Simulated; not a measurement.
The starting structures come from a database of crystals and need not be the phases stable at ambient conditions.

By PBEsol, the system below comes out a metal.

Without scattering a metal conducts by its projected Fermi surface.

Input:

```yaml
crystal:
  lattice:
    - [4.25385, 0.00000, 0.00000]
    - [0.00000, 4.25385, 0.00000]
    - [2.12692, -2.12692, 3.06931]
  atoms:
    - { symbol: Sn, position: [0.50000, 0.50000, 0.00000] }
    - { symbol: Sb, position: [0.00000, 0.00000, 0.00000] }
```

Space group of this cell: I4/mmm. The cell is strained (lengths across the current scaled by 0.98, ions clamped); by PBEsol its mean pressure is 1.0 GPa.

The current flows along the normal of the first two printed cell vectors, the (001) (indices of the unstrained crystal) plane of the conventional cell. No spin-orbit coupling; the value is a mean over 0.1 eV about the Fermi level.

**Question.** Compute, with PBEsol, the ballistic conductance per area.

**Answer.** 0.74 × 10¹⁵ S/m² for both spins.
